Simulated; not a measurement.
Worked example: self-consistent single point of Li₃N (P6/mmm, 4 atoms in the cell) in the unnamed code.

Method: PBE0, PAW files made with PBE (plane waves; the unnamed code).

```
Li3N
1.0
    3.52959     0.00000     0.00000
   -1.76480     3.05672     0.00000
    0.00000     0.00000     3.76907
Li N
3 1
Direct
  0.00000   0.00000   0.50000
  0.33333   0.66667   0.00000
  0.66667   0.33333   0.00000
  0.00000   0.00000   0.00000
```

Reference input (self-consistent single point, DFT, PBE0, plane waves, PAW files made with PBE): basis.ecutwfc = 420 eV; kpoints.mp_grid.grid = 6 6 5; hamiltonian.xc = pbe0; hamiltonian.pseudopotentials = {kind: paw} (the program's default PAW files); scf.occupations.method = fixed. This run's input differs from it in these lines:

Unnamed-code input:
```diff
@@ -13,3 +13,3 @@
 kpoints:
-  mp_grid: { grid: [6, 6, 5] }
+  mp_grid: { grid: [5, 5, 4] }
 hamiltonian:
```

Log, with long lists cut:

```
   [... inner SCF lines left out ...]
SCF 1 stopped early in 6 iterations: F = -999.530240 eV  dr2 = 1.10e-5
Functional: x = 0.75 pbe(κ = 0.804, μ = 0.2195149727645171) + 0.25 exact, c = pbe(β = 0.06672455060314922)
Exchange kernel: α = 0.2500, full range, Wigner–Seitz truncation, v(0) = 8769.4246 eV·Å³, q-mesh 5×5×4, nearest image of the exchange supercell L = 15.08 Å, …
SCF 2 stopped early in 6 iterations: F = -999.683542 eV  dr2 = 3.34e-6
hybrid outer 1: dexx = +8.655e-3 eV, tail = 1.02e-5 eV
Exchange kernel: α = 0.2500, full range, Wigner–Seitz truncation, v(0) = 8769.4246 eV·Å³, q-mesh 5×5×4, nearest image of the exchange supercell L = 15.08 Å, …
SCF 3 converged in 3 iterations: F = -999.683594 eV  dr2 = 8.27e-9
hybrid outer 2: dexx = +5.867e-7 eV, tail = 2.05e-8 eV, Δε = 1.72e-3 eV (about 8.69e-5 eV left of the loop's levels)
hybrid SCF converged: 2 outer / 9 inner (+6 warm-up), last move |dexx| = 5.87e-7 eV, tail = 2.05e-8 eV
Stability not checked (fock_operator)
Free energy (F): -999.683594 eV
Frozen-core exchange: fock
Internal energy: -999.683594 eV  (E = F + TS)
E sigma→0 (E₀):  -999.683594 eV
Fermi energy:    1.685632 eV
--- Forces (eV/Å), atoms counted from 1 ---
  atom   1  Li    -0.00000000     0.00000000     0.00000000
   [... zero for the other atoms too ...]
--- Stress (GPa, compression-positive) ---
        3.655931      -0.000000       0.000000
       -0.000000       3.655931       0.000000
        0.000000       0.000000       3.612629
  P = ⅓ Tr σ = 3.6415 GPa (36.415 kbar)
  The stress holds the Pulay correction. Without it, at fixed plane waves, as pw.x and ABINIT print it: P = 3.5405 GPa
```

The run converged, with 15 iterations in all over 3 SCF loops. Against the reference run the free energy is nearly the same (within 1 meV/atom), the pressure stays at 3.64 GPa and the gap on the mesh goes from 2.924 to 2.905 eV.

The starting cell comes from a database of computed structures (which also holds hypothetical and non-ambient phases and stackings), without a prior relaxation at this level. Its lattice was rescaled by a random factor within 2.5 % of one. With a pressure of about 4 GPa the cell is away from its equilibrium volume at this level. The unnamed code's pressure includes its estimate of the finite-basis (Pulay) stress. The gap on the mesh is indirect, with the lowest empty level at Γ. The 5×5×4 mesh holds the zone-boundary point (0, 0, ½), where its highest occupied level lies. The 6×6×5 mesh misses that point, so the denser mesh gives the larger gap here.
